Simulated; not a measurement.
A run: Al2Cu with a change (Al → P); PBE, spin-orbit coupling left out, earlier PAW set.

Input:

Input:
```yaml
crystal:
  lattice:
    - [-2.9560333516, 2.9560333516, 2.4974631705]
    - [2.9560333516, -2.9560333516, 2.4974631705]
    - [2.9560333516, 2.9560333516, -2.4974631705]
  atoms:
    - { symbol: P, position: [0.6297201618, 0.1297201618, 0.7594403236] }
    - { symbol: P, position: [0.8702798382, 0.6297201618, 0.5] }
    - { symbol: P, position: [0.1297201618, 0.3702798382, 0.5] }
    - { symbol: P, position: [0.3702798382, 0.8702798382, 0.2405596764] }
    - { symbol: Cu, position: [0.25, 0.25, 0] }
    - { symbol: Cu, position: [0.75, 0.75, 0] }
basis: { ecutwfc: 420, ecutrho_ratio: 4, xc_grid: 2, fft_grid_basis: typed }
kpoints: { mp_grid: { grid: [12, 12, 12] } }
hamiltonian:
  xc: pbe
  dispersion: none
  pseudopotentials: { paw: { folder: ./paw }, kind: paw }
scf: { occupations: { method: fermi_dirac, width: 0.05 }, convergence: { dr2_threshold: 0.0000000006 } }
output: { forces: true, stress: true }
checkpoint: { write: state.ck, write_every: 1000 }
```

Output (explanatory and most iteration lines left out):

```
Pseudopotential: P, paw, valence charge 5
Pseudopotential: Cu, paw, valence charge 19
Crystal: 6 atoms, lattice volume = 87.293 Å³
Basis set: ecut = 420 eV, 1657 PW (Γ), exchange–correlation on 72×72×72 points (8 copies of the dense FFT grid, shifted against one another)
Bands: 35, of which v1, the nominal top of the filled ones, is band 29 counted from 1 (28 counted from 0)
Symmetry: 16 space group operations
Space group: I4/mcm (ITA 140), of the structure as read, at distance tolerance 4.4e-5 Å
k-points: 163 of 1728
Functional: x = pbe(κ = 0.804, μ = 0.2195149727645171), c = pbe(β = 0.06672455060314922)
SCF iter   1: F=—  HF=-16272.388600 eV  |F-HF|=—  |Δ(HF+E_count)|=         —  Δρ=1.34e-1  dr2=1.10e1  ethr=3.10e-3  ⟨swp⟩=8.2  Hψ=27528  notcnv=0
SCF iter   2: F=—  HF=-16271.490871 eV  |F-HF|=—  |Δ(HF+E_count)|=   8.98e-1  Δρ=4.56e-2  dr2=1.64e0  ethr=3.10e-3  ⟨swp⟩=2.0  Hψ=10131  notcnv=0  defer=72
SCF 1 converged in 11 iterations: F = -16271.205998 eV  dr2 = 1.40e-11
SCF converged after 11 iterations
Free energy (F): -16271.205998 eV
Internal energy: -16271.189705 eV  (E = F + TS)
E sigma→0 (E₀):  -16271.197851 eV
Entropy (-TS):   -0.016293 eV (-2.716 meV/atom)
Fermi energy:    11.551703 eV
--- Forces (eV/Å), atoms counted from 1 ---
  atom   1  P      0.00181383     0.00181383     0.00000000
  atom   2  P      0.00181383    -0.00181383     0.00000000
  atom   3  P     -0.00181383     0.00181383     0.00000000
  atom   4  P     -0.00181383    -0.00181383     0.00000000
  atom   5  Cu    -0.00000000    -0.00000000     0.00000000
  atom   6  Cu     0.00000000    -0.00000000     0.00000000
--- Stress (GPa, compression-positive) ---
        0.004684       0.000000      -0.000000
        0.000000       0.004684       0.000000
       -0.000000       0.000000      -0.002120
  P = ⅓ Tr σ = 0.0024 GPa (0.024 kbar)
```

Whether these cells are dynamically stable was not tested. The final runs are not spin-polarised. The cell was made from Al2Cu by this change: Al → P; the result is a hypothetical phase, not in the database extracts checked.
